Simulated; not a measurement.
**VN, response to strain**

Take VN in the zinc blende structure (space group F-43m, No. 216; a = 4.385 Å; a model cell, its experimental status unchecked; relaxed with 0.1 eV smearing) as the base. Axes: x, y, z lie along the cube axes.

Strains are applied to the cell and any free atomic positions relax; under biaxial strain the out-of-plane vector relaxes too; under stress the whole cell relaxes.

The values are results of PBEsol (PAW, without spin-orbit coupling), not measurements.

Notes on the quantities. pressure: mean of the normal stresses, compression positive; energy relative to the base: free energy F.

```csv
case,pressure,volume per atom,space group,energy relative to the base
base,0.0 GPa,10.54 Å³,F-43m (No. 216),0 meV/atom
"biaxial strain −1.71 %, plane normal [001], relaxed out of plane",3.3 GPa,10.40 Å³,I-4m2 (No. 119),+5.5 meV/atom
isotropic strain −3.22 %,30.4 GPa,9.55 Å³,F-43m (No. 216),+86 meV/atom
isotropic strain +5.45 %,-28.8 GPa,12.35 Å³,F-43m (No. 216),+188 meV/atom
uniaxial strain ε_xx = −0.84 %,2.2 GPa,10.45 Å³,I-4m2 (No. 119),+0.8 meV/atom
uniaxial strain ε_yy = −4.34 %,12.1 GPa,10.08 Å³,I-4m2 (No. 119),+22 meV/atom
uniaxial strain ε_yy = +1.16 %,-2.8 GPa,10.66 Å³,I-4m2 (No. 119),+1.5 meV/atom
"uniaxial stress, 8 GPa tension along z",–,10.64 Å³,I-4m2 (No. 119),+11 meV/atom
tensor shear ε_yz = −1.41 %,-0.1 GPa,10.53 Å³,Imm2 (No. 44),+1.1 meV/atom
tensor shear ε_xz = −0.99 %,0.0 GPa,10.54 Å³,Imm2 (No. 44),+0.6 meV/atom
```

Beyond what the load breaks, stability against distortions was not tested. Seeded moments were not kept for the base. All final runs are without spin polarisation. For the cell expanded by 5.45 % this probably misses the ground state: a spin-polarised run at that volume, on a coarser k-mesh, gave a weaker tension (−25.4 GPa) and a lower energy, which points to a magnetic state. That row holds for the non-magnetic state only.
